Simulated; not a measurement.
The starting structures come from a database of crystals and need not be the phases stable at ambient conditions.

The decay constant κ of evanescent states in the gap governs leakage through a thin film.

Input:

```
BaF2
1.0
    6.21667     0.00000     0.00000
    0.00000     7.71696     0.00000
    0.00000     3.85848     2.22770
Ba F
2 4
Direct
  0.75000   0.66667   0.00000
  0.25000   0.33333   0.00000
  0.50000   0.00000   0.00000
  0.00000   0.00000   0.00000
  0.75000   0.33333   0.00000
  0.25000   0.66667   0.00000
```

Space group of this cell: P6_3/mmc. The cell is taken as given; by r2SCAN its mean pressure is -3.1 GPa.

Transport runs along the normal of the first two printed cell vectors, the (110) plane of the conventional cell.

The gap is the functional's own. No spin-orbit coupling. Mid-gap values are interpolated on the energy grid.

Task: Estimate the band gap and the smallest decay constant κ at mid-gap that r2SCAN returns for this system.

Result: Gap 6.70 eV on a 6×14×14 mesh; κ = 0.506 1/Å, at the zone centre.
